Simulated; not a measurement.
# Generalised stacking-fault line: CaO (rock salt), {110} plane, cut in the gap of 1.71 Å between CaO and CaO layers, slip along 1/2<110>

Method: PBE (plane waves to 420 eV, PAW).

One fault in a tilted periodic cell of 8 layers (13.664 Å high, held); atoms relax along the normal alone, which with the held height raises the peaks somewhat. Slip vector 3.416 Å long. k-points: Γ-centred 6×8×2 mesh; occupations: Fermi-Dirac, 0.050 eV; spin polarisation not allowed. No spin-orbit coupling.

```
fraction of slip  γ (mJ/m²)
----------------  ---------
0.000                     0
0.083                   125
0.167                   357
0.250                   563
0.333                   712
0.417                   801
0.500                   831
0.583                   801
0.667                   712
0.750                   563
0.833                   357
0.917                   125
```

```
Quantity                                                                                            Value
--------------------------------------------------------------------------  -----------------------------
highest fault energy on the line                                            831 mJ/m² at 0.50 of the slip
inner minima (faults that can rest on this line)                              none on the points computed
steepest rise (ideal shear stress of rigid slip, from neighbouring points)                        8.1 GPa
pressure of the held cell at the peak                                                            4.03 GPa
```
